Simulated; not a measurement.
Start from a 12-atom supercell of HgS (space group P3_221, No. 154; a = 4.4649 Å, c = 9.7582 Å; made of chains) at its relaxed geometry.

The values are results of DFT with PBE, PAW potentials and a 420 eV plane-wave cutoff, spin-orbit coupling left out, not measurements.

One neutral defect a cell, atoms relaxed at fixed cell.

One change was made to it. Results:

| quantity | base | after |
|---|---|---|
| pressure | 0.0 GPa | -0.2 GPa |
| largest displacement of a host atom from its site in the perfect cell | – | 0.42 Å |

Q: What was done to the base?
A. Tl on a Hg site
B. Hg vacancy, symmetric start
C. Li interstitial (started 2.38 Å from the nearest host atom)

A: A, Tl on a Hg site. For comparison, the largest displacement of a host atom from its site in the perfect cell in the other runs: Li interstitial (started 2.38 Å from the nearest host atom) gives 0.97 Å; Hg vacancy, symmetric start gives 0.55 Å.

The cell is small, so the values are those of an ordered compound at a high defect concentration; dilute-limit values will differ. A case with no gap was solved on a k-mesh chosen for an insulator, which is coarse for it. The Hg vacancy started with its neighbours on their perfect-crystal sites, in a supercell that has no symmetry left once the atom is removed; the other defects started slightly shaken. Starting moments died away, wholly or in part, for Tl on a Hg site and Li interstitial (started 2.38 Å from the nearest host atom); another magnetic solution may exist. No dispersion term is included, though the crystal is made of layers, chains or molecules, so its spacings can come out too wide.
